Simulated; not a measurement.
Adsorption energy and surface dipole of H on the unreconstructed (100) surface of rock-salt YN (top plane N + Y), one in a 2x2 cell, started at the site 'top Y', worked from the runs' numbers; total energies count from the potentials' own zero.

All values below come from RPBE, at the PBE geometry (plane waves to 420 eV, PAW).

Set-up: 33 atoms, 7.4 Å thick at the start under the adsorbate (thin: gaps and levels are the slab's own); mesh 3x3x1; 0.01 eV smearing; dipole correction on; single point; on the structure that PBE left, with H still right above Y, where symmetry holds it (it could not slide to another site); spin-polarised, no spin-orbit, no U, no dispersion correction. The slab shows no gap on its mesh. The program's check for a lower electronic state was not made.

```csv
quantity,value
slab with the adsorbate,-67917.832 eV
"clean slab, same cell and mesh",-67903.493 eV
"reference, ½ H2(g)",-16.036 eV
area of the cell,48.14 Å²
shift of the top vacuum level on adsorption,1.789 eV
```

**Question.** What is the adsorption energy against this reference?

**Answer.** E(slab + adsorbate) − E(slab) − E(reference) = 1.70 eV, so H is less stable at this site above Y than in the reference (other sites may bind it more strongly), at a coverage of 2.08 a nm².

**Question.** What dipole does the adsorbate add along the outward normal (Helmholtz relation, ε₀ = 0.005526 e/(V·Å))?

**Answer.** p = −ε₀·A·ΔV = -0.476 e·Å = -2.29 D; its negative end points to the vacuum, which raises the vacuum level.
